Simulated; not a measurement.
Data:

End structure of the (111) surface of rock-salt SnTe in its 1x1 cell (cut with top plane Sn, bottom plane Sn), relaxed from an ideal cut (the real face may reconstruct), outermost plane spacing 1.85 Å in the ideal cut (one of several cuts of this face), with 1 Sn a cell over the bulk's ratio:

```xyz
7
Lattice="4.5326 0.0000 0.0000 -2.2663 3.9253 0.0000 0.0000 0.0000 27.5000" Properties=species:S:1:pos:R:3 pbc="T T T"
Sn     0.0000     2.6169     8.1374
Te     0.0000     0.0000     9.8178
Sn     2.2663     1.3084    11.9046
Te     0.0000     2.6169    13.7500
Sn     0.0000     0.0000    15.5954
Te     2.2663     1.3084    17.6822
Sn     0.0000     2.6169    19.3626
```

Set-up: 7 atoms, Sn4Te3, 11.1 Å thick at the start; mesh 7x7x1; 0.025 eV smearing; dipole correction on; all atoms relaxed; held to the start's symmetry, so lower structures may exist; no spin (no spin-polarised run to compare, though such a face may carry moments), no spin-orbit, no U. The slab shows no gap over 0.04 eV on its mesh.

Task: What ionisation potential (bulk valence edge below the top vacuum level) does PBE give?

Result: 3.93 eV

Task: Predict the work function of the top face from PBE.

Result: 3.60 eV
